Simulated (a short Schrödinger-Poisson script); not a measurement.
Solved with a short Schrödinger-Poisson script written for these runs: 1D Poisson equation in equilibrium, electrons quantum, Hartree (BenDaniel-Duke, 40 states a valley, the channel's in-plane mass for all, wave functions free to enter the barrier), parabolic valleys, classical holes, full ionisation, no traps, pinning or gate leakage.

Structure: gated Al0.25Ga0.75N/GaN polarisation-induced gas, at 300 K.

From the gate side: 10 nm Al0.25Ga0.75N; 6000 nm GaN, acceptors 7e14 cm⁻³.

Constants are typed, rounded textbook-type inputs, not results; the design itself was drawn at random and stands for no fabricated device. Al0.25Ga0.75N: permittivity 9.35, conduction-band edge (eV) 0.336, gap (eV) 3.91, electron mass (mₑ) 0.23, Nv at 300 K (cm⁻³) 4.6e19. GaN: permittivity 9.5, conduction-band edge (eV) 0, gap (eV) 3.43, Nv at 300 K (cm⁻³) 4.6e19.

Channel valleys (confinement mass, in-plane density-of-states mass, number): Γ 0.2, 0.2, 1. At the gate the conduction-band edge of layer 1 lies 1.17 eV − eVg above the Fermi level of the channel; the field vanishes at the back. Sheet of polarisation charge: +1.2e13 e/cm² at 10 nm from the gate. The barrier under the gate holds no holes. Gaps are held at their typed values at every temperature. Mesh 0.08 nm at interfaces.

Problem. Give the capacitance at Vg = 0.5 V (μF/cm²); the centroid of the channel electrons at Vg = 0.5 V (nm); the sheet density of all electrons at Vg = 0.5 V (cm⁻²).

Solution. capacitance at Vg = 0.5 V (μF/cm²): 0.760; centroid of the channel electrons at Vg = 0.5 V (nm): 2.33; sheet density of all electrons at Vg = 0.5 V (cm⁻²): 8.60e12.
